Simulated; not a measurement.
Cell of (ZnSe)6/(CdS)6 wurtzite (0001) superlattice on ZnSe (ZnSe held in this type, which need not be the stable form), with its geometry taken from a PBE run:

```xyz
24
Lattice="4.0476 0.0000 0.0000 -2.0238 3.5053 0.0000 0.0000 0.0000 41.0857" Properties=species:S:1:pos:R:3 pbc="T T T"
Zn     0.0000     2.3369    -0.0905
Se     0.0000     2.3369     2.3973
Zn     2.0238     1.1684     3.2354
Se     2.0238     1.1684     5.7175
Zn     0.0000     2.3369     6.5577
Se     0.0000     2.3369     9.0397
Zn     2.0238     1.1684     9.8803
Se     2.0238     1.1684    12.3624
Zn     0.0000     2.3369    13.2039
Se     0.0000     2.3369    15.6862
Zn     2.0238     1.1684    16.5201
Se     2.0238     1.1684    18.9920
Cd     0.0000     2.3369    20.1477
S      0.0000     2.3369    22.6885
Cd     2.0238     1.1684    23.6570
S      2.0238     1.1684    26.2071
Cd     0.0000     2.3369    27.1756
S      0.0000     2.3369    29.7259
Cd     2.0238     1.1684    30.6946
S      2.0238     1.1684    33.2453
Cd     0.0000     2.3369    34.2139
S      0.0000     2.3369    36.7650
Cd     2.0238     1.1684    37.7372
S      2.0238     1.1684    40.2997
```

The numbers are results of HSE06 with spin-orbit coupling (plane waves to 420 eV, PAW), not measurements.  Its k-point mesh 6×6×1, Fermi–Dirac width 0.01 eV. HSE06 ran on meshes of its own (6×6×1); its edges and gaps are taken over the mesh and over extra points off it, mostly where PBE has its edges.

Give the plane-averaged electrostatic potential energy of an electron along the normal (the smooth PAW potential), about its mean over the cell.

(z (Å), V (eV)): (0.000, -4.00); (0.285, -1.20); (0.713, 3.22); (0.999, 4.81); (1.427, 4.35); (1.712, 2.00); (1.997, 0.28); (2.425, -1.87); (2.711, -4.24); (3.138, -5.06); (3.424, -2.72); (3.852, 1.42); (4.137, 4.08); (4.422, 5.02); (4.850, 3.66); (5.136, 1.30); (5.564, -0.65); (5.849, -2.67); (6.134, -4.85); (6.562, -4.26); (6.848, -1.75); (7.276, 2.52); (7.561, 4.67); (7.846, 5.10); (8.274, 2.81); (8.560, 0.77); (8.987, -1.15); (9.273, -3.48); (9.701, -5.27); (9.986, -3.33); (10.271, -0.75); (10.699, 3.54); (10.985, 5.01); (11.413, 4.39); (11.698, 2.00); (11.983, 0.36); (12.411, -1.85); (12.697, -4.19); (13.125, -4.76); (13.410, -2.38); (13.695, 0.30); (14.123, 4.35); (14.409, 5.19); (14.837, 3.66); (15.122, 1.33); (15.550, -0.60); (15.835, -2.72); (16.120, -4.83); (16.548, -3.94); (16.834, -1.37); (17.262, 2.98); (17.547, 5.02); (17.832, 5.40); (18.260, 3.05); (18.546, 1.35); (18.974, 0.01); (19.259, -1.50); (19.544, -3.22); (19.972, -2.76); (20.258, -2.13); (20.686, 0.13); (20.971, 2.48); (21.399, 4.96); (21.684, 5.01); (21.969, 3.31); (22.397, -1.11); (22.683, -2.95); (23.111, -4.98); (23.396, -3.92); (23.681, -2.77); (24.109, -0.61); (24.395, 1.61); (24.823, 4.63); (25.108, 5.08); (25.393, 4.08); (25.821, -0.38); (26.107, -2.38); (26.535, -4.92); (26.820, -4.45); (27.248, -2.64); (27.533, -1.25); (27.818, 0.76); (28.246, 4.16); (28.532, 5.01); (28.960, 3.65); (29.245, 0.53); (29.530, -1.84); (29.958, -4.58); (30.244, -4.89); (30.672, -3.03); (30.957, -1.83); (31.242, -0.03); (31.670, 3.52); (31.956, 4.82); (32.384, 4.31); (32.669, 1.57); (33.097, -2.17); (33.382, -4.06); (33.667, -5.12); (34.095, -3.41); (34.381, -2.34); (34.809, 0.29); (35.094, 2.72); (35.379, 4.49); (35.807, 4.70); (36.093, 2.63); (36.521, -1.60); (36.806, -3.42); (37.091, -5.02); (37.519, -3.86); (37.805, -2.80); (38.233, -0.52); (38.518, 1.76); (38.946, 4.48); (39.231, 4.71); (39.516, 3.35); (39.944, -1.45); (40.230, -4.09); (40.658, -6.81); (40.943, -5.40)
